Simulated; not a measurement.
Take GaN in a hypothetical orthorhombic structure, not its stable wurtzite phase (space group Pnma, No. 62; a = 6.065 Å, b = 3.295 Å, c = 5.409 Å) as the base.

It is then changed as follows: electron doping at 7.0×10^21 cm⁻³ (0.757 per cell), with a uniform compensating background, the atoms relaxed at fixed cell, and a 300 K Fermi–Dirac width.

Method: PBE, without spin-orbit coupling.

Base, band edges from the VBM (valence, conduction): R -1.60, 5.05; S -1.36, 5.30; T -0.42, 5.00; Y -1.01, 4.67; U -0.54, 4.04; X -0.31, 3.73; Z -0.66, 4.22; Γ 0.00, 1.61 eV.

Task: Give the band edges at the high-symmetry points of the new zone, measured from its valence-band maximum.

Result: 
```json
[
 {"point": "Γ", "valence edge (eV)": "0.00", "conduction edge (eV)": "1.37"},
 {"point": "X", "valence edge (eV)": "-0.32", "conduction edge (eV)": "3.53"},
 {"point": "S", "valence edge (eV)": "-1.39", "conduction edge (eV)": "4.91"},
 {"point": "Y", "valence edge (eV)": "-1.06", "conduction edge (eV)": "4.24"},
 {"point": "Z", "valence edge (eV)": "-0.66", "conduction edge (eV)": "4.01"},
 {"point": "U", "valence edge (eV)": "-0.54", "conduction edge (eV)": "3.64"},
 {"point": "R", "valence edge (eV)": "-1.68", "conduction edge (eV)": "4.86"},
 {"point": "T", "valence edge (eV)": "-0.44", "conduction edge (eV)": "4.81"}
]
```

The separation between the host's valence and conduction bands is 1.37 eV, direct at Γ. The Fermi level lies 2.35 eV above the conduction-band minimum, so the doped crystal is metallic.

Charged cell with a jellium background: band edges are those of the host's band count, and energies are not comparable with the neutral cell. Relaxations keep the symmetry of their start, so a distortion to a lower symmetry or another phase is not found.
